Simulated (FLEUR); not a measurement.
The end of a FLEUR log for a sheet of TaS2 (3 atoms in the cell) (DFT, PBE, all-electron FLAPW (FLEUR), scalar-relativistic valence):

```
 Iteration:     1   Distance:       7.01256113 me/bohr^3
 Instability in determination of fermi-level,
 doubled temperature broading to continue
 Instability in determination of fermi-level,
 doubled temperature broading to continue
 Instability in determination of fermi-level,
 doubled temperature broading to continue
 Instability in determination of fermi-level,
 doubled temperature broading to continue
 Instability in determination of fermi-level,
 doubled temperature broading to continue
 Instability in determination of fermi-level,
 doubled temperature broading to continue
 Instability in determination of fermi-level,
   [... lines left out ...]
 Instability in determination of fermi-level,
 doubled temperature broading to continue
 Instability in determination of fermi-level,
 doubled temperature broading to continue
 Instability in determination of fermi-level,
 doubled temperature broading to continue
 Instability in determination of fermi-level,
 doubled temperature broading to continue
 Instability in determination of fermi-level,
 doubled temperature broading to continue
 Instability in determination of fermi-level,
 doubled temperature broading to continue
 Instability in determination of fermi-level,
 doubled temperature broading to continue
**************FLEUR-Error*****************
Error message: Determination of fermi-level did not converge
Error occurred in subroutine: ef_newton
Hint: change temp. broad., set gauss = T, or use finer k mesh
Error from PE:0/1
 Last known location:
```

Main settings of its input:

```
key                            value
--------------------  --------------
Kmax                      4.5 1/bohr
GmaxXC                   15.8 1/bohr
xcFunctional                     pbe
jspins                             1
l_soc                              F
mode                            hist
fermiSmearingEnergy   0.00183747 Htr
mesh (inpgen div1-3)           2 2 1
inpgen gamma flag               true
Gmax                     15.8 1/bohr
numbands                           0
maxIterBroyd                      15
```

What can be behind this stop?

The search for the Fermi level failed after the first iteration; the run did not reach its iteration limit. A likely suspect is the very coarse 2 × 2 × 1 k-mesh, which gives few levels from which to fix the occupations. The code had already doubled the broadening many times without success, so a finer k-mesh is the first thing to try, or Gaussian smearing (gauss = T), as the hint says.

The starting cell was generated: these elements placed on a structure prototype, without a prior relaxation; it need not be a known phase or ordering of this composition. Its lattice was rescaled in the plane by a random factor within 2.5 % of one. Values depend on the basis (sphere radii, cutoffs, local orbitals), which need not be converged.
